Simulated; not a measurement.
PBE and r2SCAN on defects in bcc Nb

Formation energies from pure Nb and from black phosphorus; hcp Ti; ½ H2; ½ N2; ½ O2 (triplet), every term with the same functional: PBE relaxations, and r2SCAN in PBE's cell and at PBE's places, which aren't its own minimum, while each reference phase is relaxed with its own functional.

Columns by functional: PBE, PAW; the program with r2SCAN on PBE geometries, PAW. Neutral supercells at the host's relaxed lattice constants (Nb 54 sites, 4×4×4 shifted k-points), energies extrapolated to zero smearing, cell size and k-points not converged, no vibrational terms. The fixed cell raises the energies of self-interstitials and interstitial N in Nb, interstitial O in Nb (neighbours pushed by over 0.15 Å), by an amount not measured here. The defect cells aren't spin-polarised. The reference for O is spin-polarised. Semilocal functionals overbind O2, which shifts all values for O alike. The zero-point energy of H, left out, is of the order of 0.1 eV and can turn the order of sites. The relaxations kept the symmetry of the starting sites, so a site may be a saddle.

| defect | E_f, PBE (eV) | E_f, r2SCAN (eV) |
|---|---|---|
| O interstitial (octahedral) | -3.69 | -4.33 |
| O interstitial (tetrahedral) | -2.74 | -3.27 |
| N interstitial (octahedral) | -2.33 | -2.85 |
| P on the Nb site | -1.04 | -1.22 |
| N interstitial (tetrahedral) | -1.00 | -1.45 |
| H interstitial (tetrahedral) | -0.39 | -0.51 |
| Ti on the Nb site | 0.09 | withheld |
| Nb interstitial started as a split pair with Nb (split with Nb along <110>) | 4.70 | 4.33 |

Q: Fit a straight line y = a + b·x to the 7 complete rows (x: E_f, PBE (eV); y: E_f, r2SCAN (eV)) and predict the withheld row, Ti on the Nb site.

A: Means x̄ = -0.927, ȳ = -1.329; Σ(x − x̄)² = 44.859, Σ(x − x̄)(y − ȳ) = 46.224; so b = 1.030 and a = ȳ − b·x̄ = -0.3732, with R² = 1.00 and a root-mean-square residual of 0.16. At x = 0.09 the line gives ȳ + b(x − x̄) = -0.28.

The run for Ti on the Nb site gave 0.11, so the line lies 0.39 too low.

Over all 8 rows r2SCAN less PBE is -0.35 eV on average (median -0.41, from -0.64 to 0.02); the rows are of unlike kinds, so the high R² of such a line mostly reflects the spread of x.
